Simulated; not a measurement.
**How far PBE and r2SCAN part for Al, biaxial strain +2.29 %, plane normal [111], relaxed out of plane**

Base system: Al in the fcc (Cu type) structure (space group Fm-3m, No. 225; a = 4.041 Å; relaxed with 0.1 eV smearing). Axes: x, y, z lie along the cube axes.

(Cell as relaxed with PBE.)

Levels (PAW): PBE (420 eV, spin-orbit coupling left out); r2SCAN (500 eV, spin-orbit coupling left out).

Each level relaxes its own structure.

| base | PBE | r2SCAN |
|---|---|---|
| volume per atom | 16.50 Å³ | 15.92 Å³ |
| lattice parameter a | 4.041 Å | 3.994 Å |
| band gap | zero | zero |

One thing is altered: biaxial strain +2.29 %, plane normal [111], relaxed out of plane (Cartesian); in-plane vectors clamped, the third vector and the atoms free.

```csv
quantity,PBE,r2SCAN
energy relative to the base (free energy F),+5.6 meV/atom,[?]
"pressure (mean of the normal stresses, compression positive)",-1.5 GPa,[?]
ratio −ε⊥/ε∥,0.95,[?]
```

Q: Predict the r2SCAN column.

A: 
- energy relative to the base (free energy F), r2SCAN: +7.3 meV/atom
- pressure (mean of the normal stresses, compression positive), r2SCAN: -2.1 GPa
- ratio −ε⊥/ε∥, r2SCAN: 0.81

PBE's energy relative to the base lies 1.7 meV/atom below r2SCAN's; PBE's pressure lies 0.53 GPa above r2SCAN's; PBE's ratio −ε⊥/ε∥ lies 0.130 above r2SCAN's. Neither level is exact; r2SCAN is the comparison here, not a measurement.

No phonon test of stability was made.
